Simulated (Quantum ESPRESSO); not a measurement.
# Worked example: self-consistent single point of YAl3Ag (Imm2, 5 atoms in the cell) in Quantum ESPRESSO

Method of the run: LDA (PZ), PSlibrary ultrasoft (LDA) pseudopotentials (plane waves; Quantum ESPRESSO).

Input:

```fortran
&control
  calculation = 'scf',
  outdir = './out',
  pseudo_dir = './',
  tprnfor = .true.,
  tstress = .true.,
/
&system
  ibrav = 0,
  nat = 5,
  ntyp = 3,
  ecutwfc = 50,
  ecutrho = 350,
  occupations = 'smearing',
  smearing = 'fd',
  degauss = 0.0036749,
/
&electrons
  conv_thr = 1e-10,
  mixing_beta = 0.4,
/
ATOMIC_SPECIES
Y     88.9058  Y.pz-spn-rrkjus_psl.1.0.0.UPF
Al    26.9815  Al.pz-n-rrkjus_psl.1.0.0.UPF
Ag   107.8682  Ag.pz-n-rrkjus_psl.1.0.0.UPF
ATOMIC_POSITIONS alat
Y     0.00000000    0.00000000    0.00024803
Al    0.32741031    0.00000000    0.44264771
Al    0.00000000    0.00000000    1.08010647
Al    0.00000000    0.00000000    0.69119302
Ag    0.00000000    0.32880568    0.44326779
K_POINTS automatic
7 7 7  0 0 0
CELL_PARAMETERS angstrom
  -2.10989800     2.11889000     5.70844700
   2.10989800    -2.11889000     5.70844700
   2.10989800     2.11889000    -5.70844700
```

Output (repeated stretches shortened):

```
     file Y.pz-spn-rrkjus_psl.1.0.0.UPF: wavefunction(s)  4S renormalized
     file Ag.pz-n-rrkjus_psl.1.0.0.UPF: wavefunction(s)  5S renormalized
     Message from routine setup:
     using ibrav=0 with symmetry is DISCOURAGED, use correct ibrav instead
     G-vector sticks info
     --------------------
     sticks:   dense  smooth     PW     G-vecs:    dense   smooth      PW
     Sum        3389    1949    597                76225    32863    5563

     bravais-lattice index     =            0
     lattice parameter (alat)  =      12.1778  a.u.
     unit-cell volume          =     688.8814 (a.u.)^3
     number of atoms/cell      =            5
     number of atomic types    =            3
     number of electrons       =        31.00
     number of Kohn-Sham states=           20
     kinetic-energy cutoff     =      50.0000  Ry
     charge density cutoff     =     350.0000  Ry
     scf convergence threshold =      1.0E-10
     mixing beta               =       0.4000
     number of iterations used =            8  plain     mixing
     Exchange-correlation= LDA
                           (   1   1   0   0   0   0   0)

     crystal axes: (cart. coord. in units of alat)
               a(1) = (  -0.327410   0.328806   0.885827 )
               a(2) = (   0.327410  -0.328806   0.885827 )
               a(3) = (   0.327410   0.328806  -0.885827 )

     reciprocal axes: (cart. coord. in units 2 pi/alat)
               b(1) = (  0.000000  1.520655  0.564444 )
               b(2) = (  1.527136  0.000000  0.564444 )
               b(3) = (  1.527136  1.520655  0.000000 )

     ./Y.pz-spn-rrkjus_psl.1.0.0.UPF
     Pseudo is Ultrasoft + core correction, Zval = 11.0
     Using radial grid of 1223 points,  6 beta functions with:
     Q(r) pseudized with 0 coefficients

     ./Al.pz-n-rrkjus_psl.1.0.0.UPF
     Pseudo is Ultrasoft + core correction, Zval =  3.0
     Using radial grid of 1135 points,  6 beta functions with:
     Q(r) pseudized with 0 coefficients

     ./Ag.pz-n-rrkjus_psl.1.0.0.UPF
     Pseudo is Ultrasoft + core correction, Zval = 11.0
     Using radial grid of 1237 points,  6 beta functions with:
     Q(r) pseudized with 0 coefficients

     atomic species   valence    mass     pseudopotential
     Y                11.00    88.90580     Y ( 1.00)
     Al                3.00    26.98150     Al( 1.00)
     Ag               11.00   107.86820     Ag( 1.00)

      4 Sym. Ops. (no inversion) found

   Cartesian axes

     site n.     atom                  positions (alat units)
         1        Y      tau(   1) = (   0.0000000   0.0000000   0.0002480  )
         2        Al     tau(   2) = (   0.3274103   0.0000000   0.4426477  )
         3        Al     tau(   3) = (   0.0000000   0.0000000   1.0801065  )
         4        Al     tau(   4) = (   0.0000000   0.0000000   0.6911930  )
         5        Ag     tau(   5) = (   0.0000000   0.3288057   0.4432678  )

     number of k points=    64  Fermi-Dirac smearing, width (Ry)=  0.0037
                       cart. coord. in units 2pi/alat
        k(    1) = (   0.0000000   0.0000000   0.0000000), wk =   0.0058309
        k(    2) = (   0.2181623   0.2172364   0.0000000), wk =   0.0233236
        k(    3) = (   0.4363245   0.4344729   0.0000000), wk =   0.0233236
   [... 61 lines left out ...]

     Dense  grid:    76225 G-vectors     FFT dimensions: (  75,  75,  75)

     Smooth grid:    32863 G-vectors     FFT dimensions: (  60,  60,  60)

     Initial potential from superposition of free atoms

     starting charge      30.9902, renormalised to      31.0000

     Self-consistent Calculation

     iteration #  1     ecut=    50.00 Ry     beta= 0.40
     Davidson diagonalization with overlap
     ethr =  1.00E-02,  avg # of iterations =  2.2

     Threshold (ethr) on eigenvalues was too large:
     Diagonalizing with lowered threshold

     Davidson diagonalization with overlap
     ethr =  2.54E-04,  avg # of iterations =  4.6

     total energy              =    -183.19627397 Ry
     estimated scf accuracy    <       0.11445354 Ry

     iteration #  2     ecut=    50.00 Ry     beta= 0.40
     Davidson diagonalization with overlap
     ethr =  3.69E-04,  avg # of iterations =  2.0

     total energy              =    -183.21461624 Ry
     estimated scf accuracy    <       0.02431459 Ry

     iteration #  3     ecut=    50.00 Ry     beta= 0.40
     Davidson diagonalization with overlap
     ethr =  7.84E-05,  avg # of iterations =  2.6

     total energy              =    -183.21853008 Ry
     estimated scf accuracy    <       0.00519943 Ry

   [... 7 blocks of this kind left out ...]

     iteration # 11     ecut=    50.00 Ry     beta= 0.40
     Davidson diagonalization with overlap
     ethr =  6.33E-12,  avg # of iterations =  6.8

     total energy              =    -183.21910773 Ry
     estimated scf accuracy    <          6.0E-09 Ry

     iteration # 12     ecut=    50.00 Ry     beta= 0.40
     Davidson diagonalization with overlap
     ethr =  6.33E-12,  avg # of iterations =  4.1

     End of self-consistent calculation

          k = 0.0000 0.0000 0.0000 (  4101 PWs)   bands (ev):

   -34.1885 -14.2578 -14.1581 -14.1549  -0.4329   2.6043   2.7836   3.2566
     3.2576   3.4132   4.6569   4.8839   7.3872   7.4356   8.1369   9.7107
    10.0077  10.0485  10.8615  11.5278

          k = 0.2182 0.2172 0.0000 (  4109 PWs)   bands (ev):

   -34.1875 -14.2552 -14.1694 -14.1664  -0.0863   2.6092   2.9300   3.1994
     3.2093   3.2910   4.8977   4.9919   6.4070   7.0949   7.6949   8.4171
    10.7344  11.1462  11.1640  11.2657

   [... 62 blocks of this kind left out ...]

     the Fermi energy is     8.6298 ev

!    total energy              =    -183.21910773 Ry
     estimated scf accuracy    <          3.1E-11 Ry
     smearing contrib. (-TS)   =      -0.00067603 Ry
     internal energy E=F+TS    =    -183.21843170 Ry

     The total energy is F=E-TS. E is the sum of the following terms:
     one-electron contribution =     -45.65531144 Ry
     hartree contribution      =      39.96030853 Ry
     xc contribution           =     -47.58359850 Ry
     ewald contribution        =    -129.93983028 Ry

     convergence has been achieved in  12 iterations

     Forces acting on atoms (cartesian axes, Ry/au):

     atom    1 type  1   force =    -0.00000000    0.00000000   -0.00013179
     atom    2 type  2   force =    -0.00000000   -0.00000000   -0.00062314
     atom    3 type  2   force =     0.00000000    0.00000000    0.00613918
     atom    4 type  2   force =     0.00000000    0.00000000   -0.00555716
     atom    5 type  3   force =     0.00000000    0.00000000    0.00017291

     Total force =     0.008307     Total SCF correction =     0.000002

          total   stress  (Ry/bohr**3)                   (kbar)     P=      -74.39
  -0.00049407  -0.00000000  -0.00000000          -72.68       -0.00       -0.00
  -0.00000000  -0.00052079  -0.00000000           -0.00      -76.61       -0.00
  -0.00000000  -0.00000000  -0.00050232           -0.00       -0.00      -73.89

   JOB DONE.
```

The run converged in 12 iterations.

The starting cell comes from a database of computed structures (which also holds hypothetical and non-ambient phases and stackings), without a prior relaxation at this level. Its lattice was rescaled by a random factor within 2.5 % of one. With a pressure of about -7 GPa the cell is away from its equilibrium volume at this level.

Cost on one core of a shared machine: roughly 3 min.
